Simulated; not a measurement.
Start of a relaxation of (CsPbBr3)4/(CsSnI3)4 cubic perovskite (001) superlattice on CsPbBr3 (CsPbBr3 and CsSnI3 held in this type, which need not be the stable form; untilted, as the cell's symmetry holds it, where a distortion can lie lower):

```
CELL_PARAMETERS angstrom
      6.00000     0.00000     0.00000
      0.00000     6.00000     0.00000
      0.00000     0.00000    49.90400
ATOMIC_POSITIONS crystal
  Cs 0.00000 0.00000 0.00000
  Br 0.50000 0.50000 0.00000
  Pb 0.50000 0.50000 0.06012
  Br 0.50000 0.00000 0.06012
  Br 0.00000 0.50000 0.06012
  Cs 0.00000 0.00000 0.12023
  Br 0.50000 0.50000 0.12023
  Pb 0.50000 0.50000 0.18035
  Br 0.50000 0.00000 0.18035
  Br 0.00000 0.50000 0.18035
  Cs 0.00000 0.00000 0.24046
  Br 0.50000 0.50000 0.24046
  Pb 0.50000 0.50000 0.30058
  Br 0.50000 0.00000 0.30058
  Br 0.00000 0.50000 0.30058
  Cs 0.00000 0.00000 0.36069
  Br 0.50000 0.50000 0.36069
  Pb 0.50000 0.50000 0.42081
  Br 0.50000 0.00000 0.42081
  Br 0.00000 0.50000 0.42081
  Cs 0.00000 0.00000 0.48331
  I  0.50000 0.50000 0.48331
  Sn 0.50000 0.50000 0.54819
  I  0.50000 0.00000 0.54819
  I  0.00000 0.50000 0.54819
  Cs 0.00000 0.00000 0.61308
  I  0.50000 0.50000 0.61308
  Sn 0.50000 0.50000 0.67796
  I  0.50000 0.00000 0.67796
  I  0.00000 0.50000 0.67796
  Cs 0.00000 0.00000 0.74285
  I  0.50000 0.50000 0.74285
  Sn 0.50000 0.50000 0.80773
  I  0.50000 0.00000 0.80773
  I  0.00000 0.50000 0.80773
  Cs 0.00000 0.00000 0.87262
  I  0.50000 0.50000 0.87262
  Sn 0.50000 0.50000 0.93750
  I  0.50000 0.00000 0.93750
  I  0.00000 0.50000 0.93750
```

These are PBE (plane waves to 420 eV, PAW) values and carry that method's errors. No spin–orbit coupling. Its k-point mesh 5×5×1, Fermi–Dirac width 0.01 eV.

Held fixed: cell quantities a, b, angles; free forces relaxed under 0.02 eV/Å.

Task: What does it relax into, and how much energy is released?

Result: The energy falls by 0.071 eV, and the end has space group P4mm, which the start had and the run cannot lower.

```
CELL_PARAMETERS angstrom
      6.00000     0.00000     0.00000
      0.00000     6.00000     0.00000
      0.00000     0.00000    49.48716
ATOMIC_POSITIONS crystal
  Cs 0.00000 0.00000 0.00045
  Br 0.50000 0.50000 0.99697
  Pb 0.50000 0.50000 0.05745
  Br 0.50000 0.00000 0.05803
  Br 0.00000 0.50000 0.05803
  Cs 0.00000 0.00000 0.11888
  Br 0.50000 0.50000 0.11819
  Pb 0.50000 0.50000 0.17888
  Br 0.50000 0.00000 0.17887
  Br 0.00000 0.50000 0.17887
  Cs 0.00000 0.00000 0.23973
  Br 0.50000 0.50000 0.23947
  Pb 0.50000 0.50000 0.30017
  Br 0.50000 0.00000 0.30005
  Br 0.00000 0.50000 0.30005
  Cs 0.00000 0.00000 0.36107
  Br 0.50000 0.50000 0.36077
  Pb 0.50000 0.50000 0.42127
  Br 0.50000 0.00000 0.42060
  Br 0.00000 0.50000 0.42060
  Cs 0.00000 0.00000 0.48278
  I  0.50000 0.50000 0.48630
  Sn 0.50000 0.50000 0.55131
  I  0.50000 0.00000 0.55015
  I  0.00000 0.50000 0.55015
  Cs 0.00000 0.00000 0.61448
  I  0.50000 0.50000 0.61509
  Sn 0.50000 0.50000 0.67961
  I  0.50000 0.00000 0.67932
  I  0.00000 0.50000 0.67932
  Cs 0.00000 0.00000 0.74372
  I  0.50000 0.50000 0.74373
  Sn 0.50000 0.50000 0.80815
  I  0.50000 0.00000 0.80817
  I  0.00000 0.50000 0.80817
  Cs 0.00000 0.00000 0.87253
  I  0.50000 0.50000 0.87244
  Sn 0.50000 0.50000 0.93691
  I  0.50000 0.00000 0.93771
  I  0.00000 0.50000 0.93771
```
